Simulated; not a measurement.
Data:

```
CELL_PARAMETERS angstrom
      0.01930     2.85510     2.82502
      2.85510     0.01930     2.82502
      2.87441     2.87441     0.00000
ATOMIC_POSITIONS crystal
  Ge 0.00098 0.00098 0.99902
  Ge 0.24902 0.24902 0.25098
```

The numbers are results of PBE with spin-orbit coupling, rigid bands (plane waves, PAW), not measurements. Condition of this run: uniaxial stress along [110] of -1.4 GPa (compression positive) (the target of the relaxation). Geometry: cell and atoms relaxed with PBEsol, then loaded as said.

Question: Is this a good metal at this level?

Answer: No. No gap shows, but r2SCAN opens one on the same cell, so the missing gap may be the functional's error (that test had no spin-orbit coupling). N(E_F) = 0.021 states/eV a cell at 300 K and the Drude plasma energy along x and y is 0.39 eV, far under that of a simple or noble metal. Both figures are rough, since they rest on a few states near the band edges on a 14×14×14 k-mesh.
